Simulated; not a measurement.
**BeTe: biaxial strain −0.36 %, plane normal [001], relaxed out of plane**

Take BeTe in the zinc blende structure (space group F-43m, No. 216; a = 5.664 Å) as the base. Axes: x, y, z lie along the cube axes.

The change: biaxial strain −0.36 %, plane normal [001], relaxed out of plane (Cartesian); in-plane vectors clamped, the third vector and the atoms free.

Level of theory: PBE/PAW, scalar-relativistic without spin-orbit coupling. k-mesh 10×10×10 (Γ-centred); smearing 0.05 eV (Fermi–Dirac).

The volume per atom decreases by 0.10 Å³, from 22.71 Å³ to 22.61 Å³ and the energy is nearly the same. The pressure (mean of the normal stresses, compression positive) goes from zero to 0.26 GPa and the band gap falls by 0.04 eV to 1.99 eV. The gap character is indirect, Γ → X and the smallest direct gap falls by 0.02 eV to 3.62 eV. The electron mass becomes 2.0 mₑ along k, 0.26 mₑ across (at X) (base: 1.9 mₑ along k, 0.26 mₑ across (at X)) and the valence-band top at Γ (three highest levels, from the VBM) changes from 0.00, 0.00, 0.00 eV to 0.00, 0.00, -0.03 eV. The valley order (the lowest conduction-band minima on the path, energy above the VBM, named in the base's zone) goes from X along ⟨100⟩ 2.03 eV; L along ⟨111⟩ 3.04 eV to X along [010] 1.99 eV; X along [001] 2.03 eV; L along [111] 3.04 eV and the out-of-plane strain is +0.27 %. The mean in-plane stress (compression positive) is +0.4 GPa.

With Te present, leaving out spin-orbit coupling can change the band edges. Masses are band curvatures over ±0.01 Å⁻¹ around the edge. Along k means along the line from Γ to the band edge. Whether these cells are dynamically stable was not tested. Labels are those of the standard path for the cell's own space group.
